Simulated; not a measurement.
# ZrSe2: x(O) = 0.5, 6 atoms, C2/m

The reference is ZrSe$_{2}$ in the CdI2 type structure (space group P-3m1, No. 164; a = 3.735 Å, c = 6.032 Å; layered, stacked along the Cartesian z axis).

The other end (x = 1) is ZrO₂ in the CdI2 type structure (space group P-3m1, No. 164; a hypothetical phase, not in the database extracts checked; layered, stacked along the Cartesian z axis): 14.14 Å³/atom, gap 3.97 eV; this end may not be an ambient phase.

Modification: a fraction x = 0.5 of the Se sites is given to O, ordered in a cell of 6 atoms (starting symmetry C2/m) and fully relaxed.

The values are results of Kohn–Sham DFT with the PBE-D3(BJ) functional, run with PAW and 420 eV plane waves, spin-orbit coupling left out, not measurements. Γ-centred 10×10×6 mesh, Fermi–Dirac width 0.05 eV, for the changed cell.

| quantity | base | changed | shift |
|---|---|---|---|
| volume per atom | 24.29 Å³ | 17.83 Å³ | -6.46 Å³ |
| density | 5.68 g/cm³ | 5.78 g/cm³ | +0.10 g/cm³ |
| shortest interatomic distance | 2.684 Å | 2.067 Å | -0.617 Å |
| band gap | under 0.05 eV | 1.14 eV | – |
| gap character (in this cell's own zone, which can be folded) | – | indirect, Y₂ → k = (0.100, -0.300, 0.167) in the run's primitive reciprocal basis | – |
| mixing energy (to 0.01 eV only: unlike meshes or grids) (against an end that may be hypothetical) | – | -0.05 eV/atom | – |
| deviation of the volume from the linear (Vegard-type) interpolation | – | -7.2 % | – |

These are small ordered cells, not random alloys; other orderings at the same x differ. Relaxations started from symmetric cells, and stability against distortions was not tested. ZrO2 changed its cell shape on relaxing but kept the CdI2 type. The mixed cell did not: each Se ends with four Zr neighbours instead of three, so its volume, gap and mixing energy include a change of structure as well as of composition. A zero or small gap at this level can be the functional's error rather than a property of the material. Labels are those of the standard path for the cell's own space group.
